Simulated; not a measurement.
Starting geometry of a relaxation of a model of amorphous B$_{38}$N$_{32}$, as a machine-learned potential (CHGNet) left it. It is a model cell: composition and starting density were chosen by hand, and all elements were melted together. Formal charges leave 18 electrons over.

```
B19N16
1.0
    8.98421     0.00000     0.00000
    0.00000     8.98421     0.00000
    0.00000     0.00000     8.98421
B N
38 32
Direct
  0.28778   0.40110   0.28940
  0.87573   0.96161   0.58268
  0.51085   0.28924   0.41595
  0.99718   0.88585   0.25265
  0.89387   0.69510   0.38640
  0.60900   0.19562   0.98814
  0.00077   0.11762   0.37299
  0.85781   0.04455   0.06320
  0.96837   0.71849   0.65893
  0.95390   0.44090   0.96118
  0.12224   0.67191   0.85403
  0.42312   0.04760   0.77283
  0.70995   0.67886   0.85681
  0.15100   0.94080   0.76943
  0.02919   0.39968   0.24849
  0.01108   0.16820   0.89563
  0.36073   0.02156   0.19908
  0.31916   0.30565   0.13825
  0.78523   0.50097   0.19240
  0.34326   0.56626   0.02491
  0.59555   0.17876   0.70721
  0.87869   0.57335   0.74332
  0.10794   0.13264   0.17807
  0.50570   0.50378   0.23832
  0.15488   0.64661   0.30134
  0.69122   0.26761   0.21614
  0.76702   0.20207   0.49776
  0.54112   0.88486   0.37738
  0.45489   0.12244   0.46380
  0.31936   0.84211   0.95183
  0.72656   0.84643   0.13214
  0.46303   0.77179   0.15842
  0.73871   0.83518   0.94939
  0.63814   0.67807   0.34784
  0.70441   0.73641   0.58526
  0.52942   0.35391   0.02956
  0.83669   0.34759   0.74127
  0.89347   0.99259   0.76813
  0.71612   0.15800   0.09975
  0.42220   0.61986   0.15544
  0.63361   0.42476   0.15626
  0.00843   0.11760   0.04516
  0.28063   0.15192   0.14516
  0.77656   0.59574   0.32956
  0.92303   0.45303   0.12628
  0.67866   0.26174   0.37833
  0.43702   0.42107   0.36455
  0.54111   0.13114   0.85488
  0.03551   0.25306   0.29973
  0.37599   0.88996   0.09930
  0.92663   0.30839   0.86245
  0.86239   0.78536   0.53445
  0.72882   0.25200   0.65412
  0.85735   0.91858   0.17989
  0.09287   0.78657   0.73890
  0.02727   0.73243   0.30536
  0.30740   0.94598   0.82230
  0.87910   0.08234   0.47768
  0.43411   0.00080   0.35319
  0.26325   0.68282   0.93692
  0.04901   0.06466   0.77151
  0.70830   0.63417   0.71269
  0.47361   0.09809   0.62111
  0.08934   0.00671   0.29466
  0.37248   0.40282   0.00699
  0.60485   0.80474   0.23765
  0.81772   0.96513   0.90570
  0.15680   0.49535   0.30188
  0.99884   0.57122   0.87344
  0.58021   0.75978   0.48455
```

Computed with PBE, scalar-relativistic without spin-orbit coupling (plane waves to 420 eV, PAW). Sampling: the zone centre alone; Fermi-Dirac width 0.02 eV; no spin polarisation. The cell is held.

Neighbours within B-B 1.97 Å, B-N 1.82 Å, N-N 1.70 Å count as bonded. Two cations that share two anions don't count as bonded, nor two that share one unless they lie closer than B-B 1.80 Å.

Question: What does the relaxation do?

Answer: The energy falls by 80 meV/atom in 18 steps, and the largest force component goes from 2.51 to 0.021 eV/Å. The run converged. Stress components of up to 1.1 GPa stay. Mean coordination at one set of cut-offs (metal atoms count anions alone where O, N, F or Cl are present): B 2.97 to 3.03, N 3.09 to 3.03. A later run seeded with moments lost them.

Question: Which 12 atoms move most, and how (Å, apart from the cell's own change and a common shift)?

Answer: 
| atom | dx | dy | dz |
|---|---|---|---|
| B22 | 0.53 | -0.43 | -0.18 |
| B13 | -0.39 | 0.50 | -0.24 |
| N49 | -0.37 | 0.22 | 0.33 |
| N69 | 0.28 | -0.32 | -0.13 |
| B23 | 0.21 | -0.27 | -0.19 |
| N62 | -0.34 | 0.12 | 0.04 |
| B25 | -0.28 | -0.07 | 0.19 |
| B24 | 0.15 | 0.21 | 0.19 |
| N56 | 0.05 | 0.20 | 0.22 |
| B33 | -0.21 | 0.19 | 0.03 |
| N47 | -0.06 | -0.13 | -0.20 |
| B34 | -0.08 | -0.17 | -0.02 |
